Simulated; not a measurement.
Consider the following.

```
CELL_PARAMETERS angstrom
      0.00000     3.01020     3.01020
      3.01020     0.00000     3.01020
      3.01020     3.01020     0.00000
ATOMIC_POSITIONS crystal
  S  0.00000 0.00000 0.00000
  Pb 0.50000 0.50000 0.50000
```

No spin polarisation.

Level of theory: Kohn–Sham DFT with the r2SCAN functional, run with PAW and 500 eV plane waves, spin-orbit coupling left out, earlier PAW set. Settings: 10×10×10 k-points, 0.05 eV Fermi–Dirac smearing.

Predict the electron mass and band gap.


```json
{
 "electron_mass": "0.20 mₑ along k, 0.17 mₑ across (at L)",
 "band_gap": "0.78 eV"
}
```

With Pb present, leaving out spin-orbit coupling can change the band edges. The cells carry an imposed strain or load. Masses are band curvatures over ±0.01 Å⁻¹ around the edge. Along k means along the line from Γ to the band edge. No phonon test of stability was made. The cell was made from PbS in the rock salt structure (space group Fm-3m, No. 225) by this change: isotropic strain +0.76 %.
